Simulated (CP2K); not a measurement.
CP2K run on LaOF (P4/nmm, 6 atoms in the cell): self-consistent single point.

Computed with PBEsol, GPW, DZVP-MOLOPT-SR-GTH basis, GTH-PBE potentials (GTH_POTENTIALS) run with CP2K 2026.2.

The change in words: lattice scaled by 0.98. Reference geometry:
```yaml
crystal:
  lattice:
    - [3.97361, 0.00000, 0.00000]
    - [0.00000, 3.97361, 0.00000]
    - [0.00000, 0.00000, 5.67729]
  atoms:
    - { symbol: La, position: [0.50000, 0.00000, 0.71571] }
    - { symbol: La, position: [0.00000, 0.50000, 0.28429] }
    - { symbol: O, position: [0.00000, 0.00000, 0.50000] }
    - { symbol: O, position: [0.50000, 0.50000, 0.50000] }
    - { symbol: F, position: [0.50000, 0.50000, 0.00000] }
    - { symbol: F, position: [0.00000, 0.00000, 0.00000] }
```

Reference input (self-consistent single point, DFT PBEsol, GPW, DZVP-MOLOPT-SR-GTH basis, GTH-PBE potentials (GTH_POTENTIALS)): CUTOFF = 550 Ry; REL_CUTOFF = 50 Ry; KPOINTS/SCHEME = MONKHORST-PACK 8 8 5; GAMMA_CENTERED = T; XC_FUNCTIONAL = PBE:PBESOL; La/BASIS_SET = DZVP-MOLOPT-SR-GTH; La/POTENTIAL = GTH-PBE-q11; O/BASIS_SET = DZVP-MOLOPT-SR-GTH; O/POTENTIAL = GTH-PBE-q6; F/BASIS_SET = DZVP-MOLOPT-SR-GTH; F/POTENTIAL = GTH-PBE-q7; METHOD = GPW. This run's input differs from it in these lines:

```diff
@@ -64,3 +64,3 @@
     &CELL
-      ABC 3.97361300 3.97361300 5.67729300
+      ABC 3.89414100 3.89414100 5.56374700
       ALPHA_BETA_GAMMA 90.00000000 90.00000000 90.00000000
```

Log, with long lists cut:

```
 SCF WAVEFUNCTION OPTIMIZATION

  Step     Update method      Time    Convergence         Total energy    Change
     1 NoMix/Diag. 0.30E+00      -     1.20395891      -144.8599938309 -1.45E+02
     2 Broy./Diag. 0.30E+00      -     0.23101411      -138.1645217041  6.70E+00
     3 Broy./Diag. 0.30E+00      -     0.14205261      -142.3701424089 -4.21E+00
     4 Broy./Diag. 0.30E+00      -     0.02697632      -143.7954796610 -1.43E+00
     5 Broy./Diag. 0.30E+00      -     0.03263715      -143.6019050660  1.94E-01
     6 Broy./Diag. 0.30E+00      -     0.00602824      -144.0206304101 -4.19E-01
   [... 6 lines left out ...]
    13 Broy./Diag. 0.30E+00      -     0.00006409      -144.0596224684 -4.37E-04
    14 Broy./Diag. 0.30E+00      -     0.00000132      -144.0596269905 -4.52E-06
    15 Broy./Diag. 0.30E+00      -     0.00000246      -144.0596115205  1.55E-05
    16 Broy./Diag. 0.30E+00      -     0.00000017      -144.0596134590 -1.94E-06
  *** SCF run converged in    16 steps ***

  Overlap energy of the core charge distribution:               0.00000000002466
  Self energy of the core charge distribution:               -339.27903588174871
  Core Hamiltonian energy:                                     86.20175715309578
  Hartree energy:                                             134.23165043239666
  Exchange-correlation energy:                                -25.21398516278314

  Total energy:                                              -144.05961345901471

                     Mulliken Population Analysis

 #  Atom  Element  Kind  Atomic population                           Net charge
       1     La       1          9.798426                              1.201574
       2     La       1          9.798426                              1.201574
   [... lines left out ...]

 STRESS| Analytical stress tensor [bar]
 STRESS|                        x                   y                   z
 STRESS|      x        2.19584637187E+05   3.13124499687E-06  -2.11853174429E-05
 STRESS|      y        3.13124499687E-06   2.19584637988E+05   2.79179886563E-05
 STRESS|      z       -2.11853174429E-05   2.79179886563E-05   2.09007072648E+05
 STRESS| 1/3 Trace                                             2.16058782608E+05
```

The run converged in 16 iterations. Against the reference run the free energy goes up by 84.9 meV/atom, the pressure goes from 10.12 to 21.61 GPa, the largest force goes from 0.690 to 1.364 eV/Å and the gap on the mesh goes from 4.983 to 5.075 eV.

The starting cell comes from a database of computed structures (which also holds hypothetical and non-ambient phases and stackings), without a prior relaxation at this level. Its lattice was rescaled by a random factor within 2.5 % of one. For this run, on top of that: lattice scaled by 0.98. Values carry the incompleteness of an atom-centred basis. The potentials were made for another functional than the one used. With a pressure of about 22 GPa the cell is away from its equilibrium volume at this level. Forces in this geometry exceed 1 eV/Å.

Cost on one core of a shared machine: roughly 4 min.
